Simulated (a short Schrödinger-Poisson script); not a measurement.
Structure: symmetric double-gate stack, ZrO2 on p-type Si(100), at 300 K.

```
layer  material  thickness (nm)  Na (cm⁻³)
-----  --------  --------------  ---------
1          ZrO2             7.4          -
2            Si               3       6e16
3          ZrO2             7.4          -
```

The device is made up for the run: typed textbook-type constants, with dimensions and the other settings drawn at random. ZrO2: permittivity 25, conduction-band edge (eV) 1.45, gap (eV) 5.7, electron mass (mₑ) 0.3. Si: permittivity 11.7, conduction-band edge (eV) 0, gap (eV) 1.124, Nv at 300 K (cm⁻³) 3.1e19.

Channel valleys (confinement mass, in-plane density-of-states mass, number): Δ2 0.916, 0.19, 2; Δ4 0.19, 0.417, 4. At the gates, both at one voltage, the conduction-band edge of layer 1 lies 1.73 eV − eVg above the Fermi level of the channel. Gaps are held at their typed values at every temperature. Mesh 0.03 nm at interfaces.

From a short Schrödinger-Poisson script (our own, NumPy): 1D Poisson equation in equilibrium, electrons classical, Fermi-Dirac, parabolic valleys, classical holes, full ionisation, no traps, pinning or gate leakage.

The same stack at other levels of the model or other numerical settings:

```
run                                        sheet density of all electrons at Vg = 1 V (cm⁻²)  sheet density of all electrons at Vg = 0.4 V (cm⁻²)  capacitance of both gates at Vg = 1 V (μF/cm²)  gate voltage at 1e11 electrons/cm² (V)  rough cost against the base
-----------------------------------------  -------------------------------------------------  ---------------------------------------------------  ----------------------------------------------  --------------------------------------  ---------------------------
base                                                                                 2.26e13                                              4.33e12                                            5.09                                    0.17                      about 1
electrons treated as classical, Boltzmann                                            2.40e13                                              4.48e12                                             [?]                                    0.17                          0.3
electrons treated as quantum, Hartree                                                    [?]                                              2.40e12                                            4.36                                    0.23                            4
mesh six times as coarse                                                                 [?]                                              4.24e12                                            4.99                                    0.17                          0.5
```

**Question.** Complete the blanks.

**Answer.** 
- mesh six times as coarse, sheet density of all electrons at Vg = 1 V (cm⁻²): 2.21e13
- electrons treated as quantum, Hartree, sheet density of all electrons at Vg = 1 V (cm⁻²): 1.75e13
- electrons treated as classical, Boltzmann, capacitance of both gates at Vg = 1 V (μF/cm²): 5.53

The classical rows ignore confinement, and Boltzmann statistics overrate the density once the band edge passes the Fermi level.
